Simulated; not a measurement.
**A computed series for La2O3: pressure series**

Start from La2O3 (space group P-3m1, No. 164; a = 3.906 Å, c = 6.040 Å).

Cell and atoms are relaxed at each pressure.

Method: PBEsol (plane waves to 420 eV, PAW, no spin-orbit coupling).

Notes on the quantities. enthalpy: H = E + PV relative to the base's energy.

```tsv
case	electron mass	c/a ratio	enthalpy	lattice parameter a
base	1.3 mₑ (at K)	1.546	–	3.906 Å
pressure −2 GPa	1.4 mₑ (at K)	1.559	-0.20 eV/atom	3.919 Å
pressure −1 GPa	1.3 mₑ (at K)	1.552	-0.10 eV/atom	3.912 Å
pressure 0.3 GPa	1.3 mₑ (at K)	1.545	+0.03 eV/atom	3.904 Å
pressure 0.7 GPa	1.3 mₑ (at K)	1.542	+0.07 eV/atom	3.902 Å
pressure 1.5 GPa	1.3 mₑ (at K)	1.537	+0.15 eV/atom	3.898 Å
pressure 3 GPa	1.3 mₑ (at K)	1.527	+0.30 eV/atom	3.890 Å
pressure 5 GPa	–	1.515	+0.49 eV/atom	3.881 Å
pressure 7.5 GPa	1.2 mₑ (at K)	1.499	+0.73 eV/atom	3.871 Å
pressure 10 GPa	1.2 mₑ (at K)	1.483	+0.96 eV/atom	3.863 Å
```

The levels and masses belong to the bands next to the band gap. Load acts through the strain it causes; cell and atoms are relaxed under it. Effective masses come from finite differences of ±0.01 Å⁻¹. No phonon test of stability was made. Competing high-pressure phases were not computed. The base started in C2/m and relaxed to P-3m1 at this level.

The program is a code for electronic structure.
